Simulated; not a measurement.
A periodic model of molten Si16O24C16H40: The frame is taken from the liquid, at a set temperature of 2200 K (mean kinetic temperature of the stretch 2317 K), run with the CHGNet potential and a short-range wall. O atoms were pushed apart under 1.9 Å during the dynamics, to hinder bonds among them. The volume is set by the preparation, not predicted. It is a model cell: composition and starting density were chosen by hand, and all elements were melted together. Levels lie close to the Fermi energy in this frame, and no moments were tried. The stretch lasted under a few ps.

```xyz
96
Lattice="11.3829 0.0000 0.0000 0.0000 11.3829 0.0000 0.0000 0.0000 11.3829" Properties=species:S:1:pos:R:3 pbc="T T T"
Si     9.2657     3.6991     6.8163
Si     2.8011     2.7403     5.9359
Si     2.5338     0.2375     1.5947
Si     8.2339     1.5521    10.9407
Si     7.0522    10.6605     8.7856
Si     3.6633     8.8893     1.8254
Si     7.4791     1.2392     5.8455
Si    10.4265     9.1543    10.0720
Si     2.4707     6.9447     3.5202
Si     7.2433    10.2506     6.2604
Si     4.2847     5.7315     8.4016
Si     4.6772    11.2261     9.4345
Si     2.2145     7.1257     6.7361
Si     0.5021     1.3439     5.7644
Si     8.0603     4.1761     8.7943
Si     9.4751    10.5733     5.2468
O      8.9446     1.1910     0.8942
O      2.5532     6.4627     5.1625
O      8.1117     5.8122     9.0419
O      5.3452     8.8509     1.8285
O      3.2167    11.2771     8.0518
O      3.5753    10.5940     2.2598
O     11.1546     2.9160     5.4473
O      0.4635     9.2614     4.3688
O      2.6918     1.8705     1.6931
O      5.2561     9.6855     8.6672
O      2.9920     8.5015     3.1750
O      0.0988     1.5731     7.5615
O      5.5013     4.5542     9.6697
O     11.2871    11.3556     5.2823
O      3.7984     7.4328     7.5587
O      8.3288     0.9155     4.2335
O      3.5058    11.1501    10.5569
O      8.2214     2.8458     5.8089
O      1.9017     1.5584     5.1485
O      7.8463     3.0792    10.1731
O      7.9452     8.8863     2.7341
O      6.1982     0.4721     9.7061
O      2.8806     8.3848     0.4291
O      4.3958     2.5943     5.8342
C      8.7241     8.7760    10.4411
C     10.7371     2.7436     7.9438
C      3.8901     4.8698     1.6960
C      0.3172     8.3991     3.5247
C      0.7312     7.1456     3.0764
C      4.4743     2.7877     0.5902
C     10.8045     4.4411    11.1836
C      3.2525     5.6339     2.5841
C      6.1532    11.3312     5.1540
C     10.1510     1.9746     0.4196
C     11.0399     2.9748     3.9836
C      4.7670     4.1023     0.9164
C      7.4693     9.4525    10.6496
C     10.2882     3.3579     0.1778
C      8.3400    11.3740     6.8050
C      3.9277     2.2743     1.7574
H     10.3829     2.2232     3.5415
H      5.9423     9.5833     1.7497
H      9.7289     7.5974     6.4896
H      8.7764     0.0356     7.7311
H      5.2345     2.0797     6.0418
H      0.1036     4.4238     0.7193
H      3.4049     0.8249     7.8446
H      1.4373    11.1492     0.5921
H      9.0436     5.0150     5.9955
H     10.9392     3.0173     8.9289
H      1.2543     8.3762     6.6994
H      8.5807     8.0121     9.7145
H      8.9783     6.0916     8.7496
H      4.4016     8.3269     7.7149
H      5.1472    11.1778     5.2882
H      6.6775     8.6591    10.7089
H     11.1416     3.9665     3.8271
H      6.1796    11.2697     4.1521
H      1.3186     0.3140     2.6473
H      1.5859     5.8427     7.4676
H      4.8077     2.9020    10.7531
H      2.3619    11.1200     8.4291
H      2.8293     0.5932    10.6000
H      5.3323     5.0369    10.4864
H     10.6543     1.0989    11.2946
H      7.5918    10.3626    11.3226
H      8.2872     9.4170     3.6606
H      2.0610     7.7505     0.7588
H      4.0100     6.1937     9.6934
H      2.6099     2.0069     7.3262
H     11.1686     8.2470    11.0664
H     11.2425     6.8144     2.3129
H      9.2415     7.2291     6.2693
H      4.6044     2.7245     2.5748
H     10.5979     5.4518    10.7526
H      8.6576     8.3884     2.2173
H      5.7664     4.1933     0.7808
H      8.5001     0.7031     9.6075
H      8.1569     1.2291     3.3562
H     10.7243    10.7844    10.1780
```

Calculation: PBE, scalar-relativistic without spin-orbit coupling (plane waves to 420 eV, PAW). Sampling: the zone centre alone; Fermi-Dirac width 0.1 eV; no spin polarisation. One k-point is coarse where levels lie close to the Fermi energy, as here: forces can move by some tenths of an eV/Å on a denser mesh.

Task: What static pressure (without the ions' kinetic part) does the frame have on this sampling and cutoff?

Result: -3.8 kbar

Task: What forces act on the atoms?

Result: 
```json
[
 {"atom": "Si1", "Fx": "0.81", "Fy": "-1.73", "Fz": "-0.48"},
 {"atom": "Si2", "Fx": "0.34", "Fy": "0.52", "Fz": "1.50"},
 {"atom": "Si3", "Fx": "-5.68", "Fy": "-1.57", "Fz": "2.85"},
 {"atom": "Si4", "Fx": "-2.71", "Fy": "1.97", "Fz": "-5.23"},
 {"atom": "Si5", "Fx": "-1.64", "Fy": "-3.23", "Fz": "1.22"},
 {"atom": "Si6", "Fx": "3.43", "Fy": "3.69", "Fz": "-1.71"},
 {"atom": "Si7", "Fx": "1.71", "Fy": "2.40", "Fz": "-3.29"},
 {"atom": "Si8", "Fx": "1.00", "Fy": "1.82", "Fz": "0.17"},
 {"atom": "Si9", "Fx": "0.34", "Fy": "-1.23", "Fz": "1.25"},
 {"atom": "Si10", "Fx": "-4.59", "Fy": "-6.27", "Fz": "-0.36"},
 {"atom": "Si11", "Fx": "1.21", "Fy": "-3.05", "Fz": "-0.82"},
 {"atom": "Si12", "Fx": "0.66", "Fy": "-4.28", "Fz": "-1.97"},
 {"atom": "Si13", "Fx": "0.62", "Fy": "-1.30", "Fz": "-1.11"},
 {"atom": "Si14", "Fx": "-4.21", "Fy": "1.81", "Fz": "2.54"},
 {"atom": "Si15", "Fx": "-2.08", "Fy": "-1.43", "Fz": "2.93"},
 {"atom": "Si16", "Fx": "1.86", "Fy": "2.31", "Fz": "-0.20"},
 {"atom": "O17", "Fx": "1.66", "Fy": "0.89", "Fz": "3.81"},
 {"atom": "O18", "Fx": "-0.31", "Fy": "2.13", "Fz": "0.58"},
 {"atom": "O19", "Fx": "-0.41", "Fy": "-0.76", "Fz": "0.77"},
 {"atom": "O20", "Fx": "-2.40", "Fy": "-2.24", "Fz": "-0.57"},
 {"atom": "O21", "Fx": "2.75", "Fy": "-1.07", "Fz": "-0.35"},
 {"atom": "O22", "Fx": "0.39", "Fy": "-0.27", "Fz": "-2.02"},
 {"atom": "O23", "Fx": "-0.26", "Fy": "-1.45", "Fz": "-2.77"},
 {"atom": "O24", "Fx": "-1.19", "Fy": "-2.24", "Fz": "-3.21"},
 {"atom": "O25", "Fx": "-0.93", "Fy": "-1.20", "Fz": "0.93"},
 {"atom": "O26", "Fx": "-0.33", "Fy": "3.61", "Fz": "1.84"},
 {"atom": "O27", "Fx": "-0.43", "Fy": "-2.96", "Fz": "2.84"},
 {"atom": "O28", "Fx": "-0.63", "Fy": "2.10", "Fz": "-1.03"},
 {"atom": "O29", "Fx": "0.04", "Fy": "0.48", "Fz": "-2.67"},
 {"atom": "O30", "Fx": "-2.78", "Fy": "-0.71", "Fz": "0.24"},
 {"atom": "O31", "Fx": "0.02", "Fy": "2.09", "Fz": "-0.49"},
 {"atom": "O32", "Fx": "1.10", "Fy": "-1.03", "Fz": "2.46"},
 {"atom": "O33", "Fx": "-1.54", "Fy": "2.64", "Fz": "0.97"},
 {"atom": "O34", "Fx": "-0.63", "Fy": "-0.97", "Fz": "1.24"},
 {"atom": "O35", "Fx": "3.11", "Fy": "-0.33", "Fz": "-0.99"},
 {"atom": "O36", "Fx": "0.82", "Fy": "0.77", "Fz": "-1.14"},
 {"atom": "O37", "Fx": "1.25", "Fy": "1.03", "Fz": "1.78"},
 {"atom": "O38", "Fx": "-2.17", "Fy": "0.76", "Fz": "-0.33"},
 {"atom": "O39", "Fx": "-1.90", "Fy": "-1.72", "Fz": "2.23"},
 {"atom": "O40", "Fx": "1.99", "Fy": "-0.21", "Fz": "-0.54"},
 {"atom": "C41", "Fx": "-1.07", "Fy": "1.27", "Fz": "-0.21"},
 {"atom": "C42", "Fx": "-0.92", "Fy": "-1.98", "Fz": "-3.64"},
 {"atom": "C43", "Fx": "-0.72", "Fy": "2.93", "Fz": "3.82"},
 {"atom": "C44", "Fx": "2.80", "Fy": "-0.61", "Fz": "3.44"},
 {"atom": "C45", "Fx": "-5.42", "Fy": "2.14", "Fz": "-2.32"},
 {"atom": "C46", "Fx": "1.18", "Fy": "0.37", "Fz": "-3.40"},
 {"atom": "C47", "Fx": "2.01", "Fy": "3.47", "Fz": "1.78"},
 {"atom": "C48", "Fx": "2.48", "Fy": "-2.71", "Fz": "-3.85"},
 {"atom": "C49", "Fx": "1.81", "Fy": "1.22", "Fz": "3.79"},
 {"atom": "C50", "Fx": "0.49", "Fy": "1.13", "Fz": "-1.45"},
 {"atom": "C51", "Fx": "-0.55", "Fy": "-2.42", "Fz": "3.75"},
 {"atom": "C52", "Fx": "-2.27", "Fy": "1.64", "Fz": "1.75"},
 {"atom": "C53", "Fx": "1.99", "Fy": "-0.01", "Fz": "-0.29"},
 {"atom": "C54", "Fx": "-2.68", "Fy": "-7.66", "Fz": "0.22"},
 {"atom": "C55", "Fx": "4.20", "Fy": "3.99", "Fz": "-2.26"},
 {"atom": "C56", "Fx": "2.57", "Fy": "1.93", "Fz": "-1.70"},
 {"atom": "H57", "Fx": "0.12", "Fy": "0.28", "Fz": "-0.17"},
 {"atom": "H58", "Fx": "0.37", "Fy": "0.69", "Fz": "0.07"},
 {"atom": "H59", "Fx": "3.73", "Fy": "2.82", "Fz": "1.72"},
 {"atom": "H60", "Fx": "1.70", "Fy": "0.44", "Fz": "1.85"},
 {"atom": "H61", "Fx": "-1.20", "Fy": "0.34", "Fz": "-0.43"},
 {"atom": "H62", "Fx": "0.45", "Fy": "1.21", "Fz": "-0.87"},
 {"atom": "H63", "Fx": "-1.38", "Fy": "1.62", "Fz": "-1.01"},
 {"atom": "H64", "Fx": "1.33", "Fy": "0.38", "Fz": "-0.50"},
 {"atom": "H65", "Fx": "0.92", "Fy": "-0.53", "Fz": "0.82"},
 {"atom": "H66", "Fx": "0.42", "Fy": "0.57", "Fz": "1.79"},
 {"atom": "H67", "Fx": "1.10", "Fy": "-0.91", "Fz": "0.17"},
 {"atom": "H68", "Fx": "-0.47", "Fy": "-2.07", "Fz": "0.13"},
 {"atom": "H69", "Fx": "0.80", "Fy": "0.78", "Fz": "-0.48"},
 {"atom": "H70", "Fx": "-1.63", "Fy": "-1.28", "Fz": "-0.01"},
 {"atom": "H71", "Fx": "-2.82", "Fy": "-0.15", "Fz": "1.41"},
 {"atom": "H72", "Fx": "-0.04", "Fy": "1.44", "Fz": "0.10"},
 {"atom": "H73", "Fx": "0.26", "Fy": "3.14", "Fz": "-1.77"},
 {"atom": "H74", "Fx": "0.87", "Fy": "-0.10", "Fz": "-3.90"},
 {"atom": "H75", "Fx": "0.85", "Fy": "-0.39", "Fz": "-0.44"},
 {"atom": "H76", "Fx": "0.65", "Fy": "1.50", "Fz": "-0.45"},
 {"atom": "H77", "Fx": "-1.22", "Fy": "-1.84", "Fz": "2.39"},
 {"atom": "H78", "Fx": "-1.47", "Fy": "0.30", "Fz": "0.64"},
 {"atom": "H79", "Fx": "1.85", "Fy": "-2.36", "Fz": "-0.18"},
 {"atom": "H80", "Fx": "0.29", "Fy": "0.20", "Fz": "0.60"},
 {"atom": "H81", "Fx": "0.76", "Fy": "1.50", "Fz": "0.24"},
 {"atom": "H82", "Fx": "-0.81", "Fy": "-1.18", "Fz": "-0.35"},
 {"atom": "H83", "Fx": "-0.28", "Fy": "-2.19", "Fz": "-3.22"},
 {"atom": "H84", "Fx": "2.56", "Fy": "2.04", "Fz": "-1.12"},
 {"atom": "H85", "Fx": "-0.99", "Fy": "1.41", "Fz": "1.97"},
 {"atom": "H86", "Fx": "-0.03", "Fy": "0.65", "Fz": "0.28"},
 {"atom": "H87", "Fx": "0.07", "Fy": "0.28", "Fz": "-0.41"},
 {"atom": "H88", "Fx": "2.40", "Fy": "-0.20", "Fz": "1.50"},
 {"atom": "H89", "Fx": "-3.72", "Fy": "-2.77", "Fz": "-1.69"},
 {"atom": "H90", "Fx": "-2.19", "Fy": "-1.24", "Fz": "0.31"},
 {"atom": "H91", "Fx": "-0.01", "Fy": "-1.19", "Fz": "-0.07"},
 {"atom": "H92", "Fx": "-0.76", "Fy": "1.20", "Fz": "1.41"},
 {"atom": "H93", "Fx": "3.26", "Fy": "2.39", "Fz": "-0.72"},
 {"atom": "H94", "Fx": "0.31", "Fy": "-0.12", "Fz": "0.69"},
 {"atom": "H95", "Fx": "-0.37", "Fy": "0.24", "Fz": "-1.06"},
 {"atom": "H96", "Fx": "0.12", "Fy": "-1.41", "Fz": "0.44"}
]
```
(forces in eV/Å)
